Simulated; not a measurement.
**Response to strain in CsSnI3**

The reference is CsSnI₃ in the cubic perovskite structure (space group Pm-3m, No. 221).

```yaml
crystal:
  lattice:
    - [6.13052, 0.00000, 0.00000]
    - [0.00000, 6.13052, 0.00000]
    - [0.00000, 0.00000, 6.13052]
  atoms:
    - { symbol: Cs, position: [0.00000, 0.00000, 0.00000] }
    - { symbol: Sn, position: [0.50000, 0.50000, 0.50000] }
    - { symbol: I, position: [0.50000, 0.00000, 0.50000] }
    - { symbol: I, position: [0.00000, 0.50000, 0.50000] }
    - { symbol: I, position: [0.50000, 0.50000, 0.00000] }
```

Strains are applied to the cell and any free atomic positions relax.

Level of theory: PBEsol, without spin-orbit coupling.

Notes on the quantities. energy relative to the base: free energy F.

```csv
isotropic strain (%),energy relative to the base (meV/atom)
0,0.0
0.6,0.8
1.2,3.2
1.8,?
2.4,12.3
3,18.8
```

Question: Fit ΔE = Aε² + Bε³ (ε in %) to the rows shown and predict the withheld row.

Answer: Least squares on the printed values gives A = 2.31 and B = -0.075 meV/atom (largest residual 0.0 meV/atom); this predicts 7.1 meV/atom, and the run gives 7.1 meV/atom, in agreement.

Stability against distortions was not tested. Many cubic perovskites are stable only at high temperature; tilts and polar distortions were not tested.
